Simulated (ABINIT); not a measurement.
**Worked example: self-consistent single point of SnP₃ (R-3m, 8 atoms in the cell) in ABINIT**

Method: PBEsol, norm-conserving pseudopotentials (PseudoDojo nc-sr-04 PBEsol standard) (plane waves; ABINIT).

Input:

```
# SnP3, PseudoDojo nc-sr-04 PBEsol standard
pp_dirpath "./"
pseudos "Sn.upf, P.upf"
acell 10.8119583464 10.8119583464 10.8119583464
rprim
         0.6606100405    0.3814033529    0.6466265203
        -0.6606100405    0.3814033529    0.6466265203
         0.0000000000   -0.7628068012    0.6466264641
natom 8
ntypat 2
znucl 50 15
typat 1 1 2 2 2 2 2 2
xcart
         0.0000000000   -0.0000004067    8.2792304226
         0.0000000000   -0.0000001385    2.8196775774
         0.0000000000   -2.3564243972    4.2272409742
         0.0000000000    2.3564238520    6.8716670258
         2.0407232102    1.1782118871    4.2272411478
        -2.0407232102   -1.1782124323    6.8716668522
        -2.0407232102    1.1782118871    4.2272411478
         2.0407232102   -1.1782124323    6.8716668522
      Angstrom
ecut 980 eV
occopt 7
tsmear 0.00367493
nband 37
kptopt 1
ngkpt 4 4 4
nshiftk 1
shiftk 0 0 0
nstep 60
toldfe 1.0e-09
prtwf 0
prtden 0
prtvol 1
```

Output, abridged:

```
 Symmetries : space group R-3 m (#166); Bravais hR (rhombohedral)

 -outvars: echo values of preprocessed input variables --------
            acell      1.0811958346E+01  1.0811958346E+01  1.0811958346E+01 Bohr
             ecut      3.60143389E+01 Hartree
              ixc     -116133
         kptrlatt        4    0    0      0    4    0      0    0    4
          kptrlen      4.32478334E+01
            natom           8
            nband          37
            ngfft          60      60      60
             nkpt          13
            nstep          60
             nsym          12
           ntypat           2
           occopt           7
            rprim      6.6061004050E-01  3.8140335290E-01  6.4662652030E-01
                      -6.6061004050E-01  3.8140335290E-01  6.4662652030E-01
                       0.0000000000E+00 -7.6280680120E-01  6.4662646410E-01
          spgroup         166
           toldfe      1.00000000E-09 Hartree
           tsmear      3.67493000E-03 Hartree
            typat      1  1  2  2  2  2  2  2
             xred      7.4595000330E-01  7.4595000330E-01  7.4595000323E-01
                       2.5405000114E-01  2.5405000114E-01  2.5405000107E-01
                       2.0089500091E-01  2.0089500091E-01  7.4082000319E-01
                       7.9910500353E-01  7.9910500353E-01  2.5918000111E-01
                       7.4082000327E-01  2.0089500091E-01  2.0089500084E-01
                       2.5918000118E-01  7.9910500353E-01  7.9910500346E-01
                       2.0089500091E-01  7.4082000327E-01  2.0089500084E-01
                       7.9910500353E-01  2.5918000118E-01  7.9910500346E-01
            znucl       50.00000   15.00000

== DATASET  1 ==================================================================

 Real(R)+Recip(G) space primitive vectors, cartesian coordinates (Bohr,Bohr^-1):
 R(1)=  7.1424882  4.1237172  6.9912990  G(1)=  0.0700036  0.0404166  0.0476783
 R(2)= -7.1424882  4.1237172  6.9912990  G(2)= -0.0700036  0.0404166  0.0476783
 R(3)=  0.0000000 -8.2474354  6.9912984  G(3)=  0.0000000 -0.0808332  0.0476783
 Unit cell volume ucvol=  1.2355137E+03 bohr^3
 Angles (23,13,12)=  8.26928291E+01  8.26928291E+01  8.26928291E+01 degrees

 getcut: wavevector=  0.0000  0.0000  0.0000  ngfft=  60  60  60
         ecut(hartree)=     36.014   => boxcut(ratio)=   2.05428

12 -116133 3 -1 1630                          pspcod,pspxc,lmax,lloc,mmax
     nproj     2     2     2     2

12 -116133 2 -1 1298                          pspcod,pspxc,lmax,lloc,mmax
     nproj     2     2     2     0

   8.92299514E+03                                ecore*ucvol(ha*bohr**3)

_setup2: Arith. and geom. avg. npw (full set) are   12753.891   12753.881

--- !BeginCycle
solver: {iscf: 7, nstep: 60, nline: 4, wfoptalg: 0, }
tolerances: {toldfe: 1.00E-09, }
...

     iter   Etot(hartree)      deltaE(h)  residm     vres2
 ETOT  1  -196.68269537689    -1.967E+02 5.388E-01 5.529E+02
 ETOT  2  -198.82245992808    -2.140E+00 2.887E-02 2.051E+02
 ETOT  3  -198.84618926121    -2.373E-02 3.012E-02 1.479E+01
 ETOT  4  -198.84788602608    -1.697E-03 2.700E-03 5.973E-01
 ETOT  5  -198.84795630514    -7.028E-05 1.335E-03 6.149E-02
 ETOT  6  -198.84796470522    -8.400E-06 7.024E-04 2.993E-03
 ETOT  7  -198.84796508072    -3.755E-07 3.638E-04 1.481E-03
 ETOT  8  -198.84796525564    -1.749E-07 7.129E-04 7.424E-05
 ETOT  9  -198.84796526353    -7.895E-09 2.622E-04 9.880E-07
 ETOT 10  -198.84796526362    -8.373E-11 4.572E-04 4.393E-08
 ETOT 11  -198.84796526362    -2.245E-12 1.815E-04 1.993E-09

 At SCF step   11, etot is converged :
  for the second time, diff in etot=  2.245E-12 < toldfe=  1.000E-09

 Cartesian components of stress tensor (hartree/bohr^3)
  sigma(1 1)=  2.03174192E-04  sigma(3 2)=  1.82956688E-12
  sigma(2 2)=  2.03174192E-04  sigma(3 1)=  0.00000000E+00
  sigma(3 3)=  1.73493630E-04  sigma(2 1)=  0.00000000E+00

 ----iterations are completed or convergence reached----

 reduced coordinates (array xred) for    8 atoms
       0.745950003305      0.745950003305      0.745950003233
       0.254050001141      0.254050001141      0.254050001070
       0.200895000912      0.200895000912      0.740820003194
       0.799105003534      0.799105003534      0.259180001108
       0.740820003266      0.200895000912      0.200895000840
       0.259180001180      0.799105003534      0.799105003462
       0.200895000912      0.740820003266      0.200895000840
       0.799105003534      0.259180001180      0.799105003462
 cartesian forces (eV/Angstrom) at end:
    1     -0.00000000000000     0.00000000044741    -0.00910915101258
    2     -0.00000000000000    -0.00000000044741     0.00910915101258
    3     -0.00000000000000    -0.20934430807838    -0.20249687509627
    4     -0.00000000000000     0.20934430807838     0.20249687509627
    5      0.18129749754133     0.10467216895820    -0.20249685965347
    6     -0.18129749754133    -0.10467216895820     0.20249685965347
    7     -0.18129749754133     0.10467216895820    -0.20249685965347
    8      0.18129749754133    -0.10467216895820     0.20249685965347
 frms,max,avg= 1.4565171E-01 2.0934431E-01   0.000E+00  0.000E+00  0.000E+00 e/A
 length scales= 10.811958346400 10.811958346400 10.811958346400 bohr
              =  5.721441937139  5.721441937139  5.721441937139 angstroms
 Fermi (or HOMO) energy (hartree) =   0.15084   Average Vxc (hartree)=  -0.35946
 Eigenvalues (hartree) for nkpt=  13  k points:
 kpt#   1, nband= 37, wtk=  0.01563, kpt=  0.0000  0.0000  0.0000 (reduced coord)
  -0.64088   -0.64088   -0.64066   -0.64066   -0.64014   -0.64014   -0.64001   -0.64001
  -0.63992   -0.63992   -0.36606   -0.28499   -0.28499   -0.17877   -0.17877   -0.17615
  -0.11499   -0.03749   -0.03749   -0.01534   -0.00401   -0.00133    0.02759    0.02759
   0.03116    0.04408    0.04408    0.09172    0.09660    0.09660    0.20204    0.20204
   0.21911    0.22691    0.26961    0.26961    0.33180
      occupation numbers for kpt#   1
   2.00000    2.00000    2.00000    2.00000    2.00000    2.00000    2.00000    2.00000
   2.00000    2.00000    2.00000    2.00000    2.00000    2.00000    2.00000    2.00000
   2.00000    2.00000    2.00000    2.00000    2.00000    2.00000    2.00000    2.00000
   2.00000    2.00000    2.00000    2.00000    2.00000    2.00000    0.00000    0.00000
   0.00000    0.00000    0.00000    0.00000    0.00000
 prteigrs : prtvol=0 or 1, do not print more k-points.

--- !EnergyTerms
comment             : Components of total free energy in Hartree
kinetic             :  1.08536338498414E+02
hartree             :  4.76612854989899E+01
xc                  : -5.57380298804156E+01
Ewald energy        : -1.25606601173096E+02
psp_core            :  7.22209341540605E+00
local_psp           : -1.09003904920091E+02
non_local_psp       : -7.19187050092475E+01
internal            : -1.98847523570041E+02
'-kT*entropy'       : -4.41693576206534E-04
total_energy        : -1.98847965263617E+02
total_energy_eV     : -5.41092831256824E+03
band_energy         : -1.52487894908155E+01
...

-Cartesian components of stress tensor (GPa)         [Pressure= -5.6865E+00 GPa]
- sigma(1 1)=  5.97759009E+00  sigma(3 2)=  5.38277069E-08
- sigma(2 2)=  5.97759010E+00  sigma(3 1)=  0.00000000E+00
- sigma(3 3)=  5.10435797E+00  sigma(2 1)=  0.00000000E+00

 Calculation completed.
```

The run converged in 11 iterations.

The starting cell comes from a database of computed structures (which also holds hypothetical and non-ambient phases and stackings), without a prior relaxation at this level. Its lattice was rescaled by a random factor within 2.5 % of one. With a pressure of about -6 GPa the cell is away from its equilibrium volume at this level. The run gives no clean gap (levels at the Fermi energy touch, overlap or are partly filled at this smearing), which alone does not show that the compound is a metal.

Cost on one core of a shared machine: roughly 10 min.
